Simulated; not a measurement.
Consider CsPbCl₃ in the cubic perovskite structure (space group Pm-3m, No. 221).

```xyz
5
Lattice="5.7356 0.0000 0.0000 0.0000 5.7356 0.0000 0.0000 0.0000 5.7356" Properties=species:S:1:pos:R:3 pbc="T T T"
Cs     0.0000     0.0000     0.0000
Pb     2.8678     2.8678     2.8678
Cl     2.8678     0.0000     2.8678
Cl     0.0000     2.8678     2.8678
Cl     2.8678     2.8678     0.0000
```

Cartesian axes are those of the cell as printed.

Calculations: PBE, PAW, 420 eV (spin-orbit coupling left out).

Strains are applied to the cell and any free atomic positions relax; under biaxial strain the out-of-plane vector relaxes too.

One change was made to it. Results:

The pressure (mean of the normal stresses, compression positive) goes from zero to 0.8 kbar; the energy hardly moves.

Question: Name the change that was made.
A) biaxial strain −0.50 %, plane normal [111], relaxed out of plane
B) biaxial strain −2.50 %, plane normal [111], relaxed out of plane
C) biaxial strain −2.00 %, plane normal [111], relaxed out of plane

Answer: A, biaxial strain −0.50 %, plane normal [111], relaxed out of plane. For comparison, the energy relative to the base in the other runs: biaxial strain −2.00 %, plane normal [111], relaxed out of plane gives +2.2 meV/atom; biaxial strain −2.50 %, plane normal [111], relaxed out of plane gives +3.5 meV/atom.

Whether these cells are dynamically stable was not tested. Many cubic perovskites are stable only at high temperature; tilts and polar distortions were not tested. This is not the structure that CsPbCl3 has at room temperature and ambient pressure.
